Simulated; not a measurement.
Starting structure for Al on the 1x1 (110) surface of zinc-blende InP (cut with top plane In + P), one in a 2x1 cell, started at the site 'top In'.

Host crystal: zinc-blende InP, with a band gap (PBE, scalar-relativistic without spin-orbit coupling).

```
CELL_PARAMETERS angstrom
      8.42871     0.00000     0.00000
      0.00000     5.96000     0.00000
      0.00000     0.00000    27.50000
ATOMIC_POSITIONS crystal
  In 0.25000 0.55028 0.36260
  In 0.75000 0.55028 0.36260
  P  0.00000 0.76054 0.33871
  P  0.50000 0.76054 0.33871
  In 0.00000 0.97719 0.42064
  In 0.50000 0.97719 0.42064
  P  0.25000 0.22817 0.42353
  P  0.75000 0.22817 0.42353
  In 0.25000 0.48180 0.50000
  In 0.75000 0.48180 0.50000
  P  0.00000 0.73588 0.50000
  P  0.50000 0.73588 0.50000
  In 0.00000 0.97718 0.57935
  In 0.50000 0.97718 0.57935
  P  0.25000 0.22815 0.57648
  P  0.75000 0.22815 0.57648
  In 0.25000 0.55027 0.63740
  In 0.75000 0.55027 0.63740
  P  0.00000 0.76053 0.66129
  P  0.50000 0.76053 0.66129
  Al 0.25000 0.55027 0.73547
```

These are PBE (plane waves to 420 eV, PAW) values and carry that method's errors.

Set-up: 21 atoms, 8.9 Å thick at the start under the adsorbate (thin: gaps and levels are the slab's own); mesh 3x4x1; 0.01 eV smearing; dipole correction on; 8 atoms held, the rest relaxed; held to the start's symmetry, so lower structures may exist; spin-polarised, no spin-orbit, no U, no dispersion correction. Held atoms (counted from 1): 1, 2, 3, 4, 5, 6, 7, 8.

Which atoms move most when this structure relaxes, how far, and what energy is gained?

the energy falls by 1.63 eV. The run ends with a moment of 0.0 μB a cell. At the end it is bonded to In + 2 P. In PBE this state lies 0.05 eV over the lowest of the starts that converged ('bridge In-P (span 5.2 Å)'). Moves over a fifth of the largest (Å, atoms counted from 1):

```tsv
atom	Δx	Δy	Δz
Al21	0.00	2.85	-1.57
In17	0.00	-0.49	0.50
```

Path of the relaxation:

```csv
step,E − E_final (eV)
1,1.635
4,1.305
7,1.098
10,0.990
13,0.776
16,0.244
19,0.012
22,0.000
```
